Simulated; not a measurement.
# BeSe under a change: tensor shear ε_xy = +1.43 %

Base system: BeSe in the zinc blende structure (space group F-43m, No. 216; a = 5.178 Å). Axes: x, y, z lie along the cube axes.

Now apply this change: a pure shear with ε_xy = ε_yx = 0.0143, atoms relaxed at fixed cell.

Computed with PBE, spin-orbit coupling left out. Settings: 11×11×11 k-points, 0.05 eV Fermi–Dirac smearing.

| quantity | base | changed | shift |
|---|---|---|---|
| volume per atom | 17.35 Å³ | 17.35 Å³ | 0.00 Å³ |
| space group | F-43m (No. 216) | Imm2 (No. 44) | – |
| shortest interatomic distance | 4.237 bohr | 4.213 bohr | -0.0233 bohr |
| energy relative to the base (free energy F) | 0 meV/atom | +2.9 meV/atom | +2.9 meV/atom |
| pressure (mean of the normal stresses, compression positive) | 0.01 GPa | 0.05 GPa | +0.04 GPa |
| band gap | 2.67 eV | 2.54 eV | -0.13 eV |
| gap character | – | indirect, Γ → X | – |
| smallest direct gap | 4.22 eV | 4.05 eV | -0.17 eV |
| valence-band top at Γ (three highest levels, from the VBM) | 0.00, 0.00, 0.00 eV | 0.00, -0.11, -0.21 eV | – |
| stress (xx, yy, zz, yz, xz, xy; compression positive) | – | (0.07, 0.07, 0.00, 0.00, 0.00, -1.89) GPa | – |

Cost of the whole job for the changed cell (relaxation, final SCF and bands): around 40 core-seconds (rough).

The cells carry an imposed strain or load. No phonon test of stability was made. k-point labels follow each cell's own Brillouin zone.
